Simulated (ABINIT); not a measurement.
A working ABINIT input for CuRhO2 (R-3m, 4 atoms in the cell) (DFT, PBEsol, plane waves, PAW (JTH v2.0 PBE PAW, files made for PBE)):

```
# CuRhO2, JTH v2.0 PBE PAW
pp_dirpath "./"
pseudos "Rh.GGA_PBE-JTH.xml, Cu.GGA_PBE-JTH.xml, O.GGA_PBE-JTH.xml"
acell 3*1.0 Angstrom
rprim
         1.5374999663    0.8876760194    5.7216670000
        -1.5374999663    0.8876760194    5.7216670000
         0.0000000000   -1.7753520389    5.7216670000
natom 4
ntypat 3
znucl 45 29 8
typat 1 2 3 3
xred
         0.5000000000    0.5000000000    0.5000000000
         0.0000000000    0.0000000000    0.0000000000
         0.1110000000    0.1110000000    0.1110000000
         0.8890000000    0.8890000000    0.8890000000
ecut 60 Ry
pawecutdg 120 Ry
ixc -116133
occopt 7
tsmear 0.00367493
nband 31
kptopt 1
ngkpt 6 6 6
nshiftk 1
shiftk 0 0 0
nstep 50
tolvrs 1.0e-12
prtwf 0
prtden 0
enunit 2
```

The run converged in 26 iterations: free energy E − TS -9289.55 eV; top of the valence band (on the code's own zero) 7.45 eV; gap on the k-point mesh 0.67 eV; pressure -1.82 GPa; largest force (vector length) 1.264 eV/Å. Each of these slips is then made, one at a time:

(1)
```diff
-ngkpt 6 6 6
+ngkpts 6 6 6
```

(2)
```diff
-tolvrs 1.0e-12
```

(3)
```diff
-acell 3*1.0 Angstrom
+acell 3*1.0
```

Question: Predict the outcome of each change.

Answer: 
(1) A keyword that the program does not know. The program stopped before any SCF iteration.
```
Found token: `NGKPTS` in the input file.
This name is not one of the registered input variable names (see https://docs.abinit.org/).
Action: check your input file. Perhaps you mistyped the input variable,
or specified "img", although this was not permitted for this input variable.
```

(2) No stopping criterion. The program stopped before any SCF iteration.
```
For the SCF case, one and only one of the input tolerance criteria
toldff, tolrff, toldfe or tolvrs must differ from zero, while they are
toldff=  0.000000E+00, tolrff=  0.000000E+00, toldfe=  0.000000E+00
and tolvrs=  0.000000E+00 for idtset: 1
Action: change your input file and resubmit the job.
Checking consistency of input data against itself g [...]
```

(3) Cell lengths in the wrong unit (bohr against Å). The program stopped before any SCF iteration.
```
PAW SPHERES ARE OVERLAPPING!
There are    29 pairs of overlapping atoms.
The maximum overlap percentage is obtained for the atoms   1 and   3.
| Distance between atoms   1 and   3 is  :   2.01616
| PAW radius of the sphere around atom   1 is:   2.21251
| PAW radius of the sphere around atom   3 is:   1.41465
| This leads to a (voluminal) overlap ra [...]
```

The starting cell comes from a database of published, mostly measured structures (it also holds non-ambient and calculated ones), without a prior relaxation at this level. The potentials were made for another functional than the one used. In the base run, forces exceed 1 eV/Å.

Left out of this page: 4 runs of the series with a known weakness of the program.
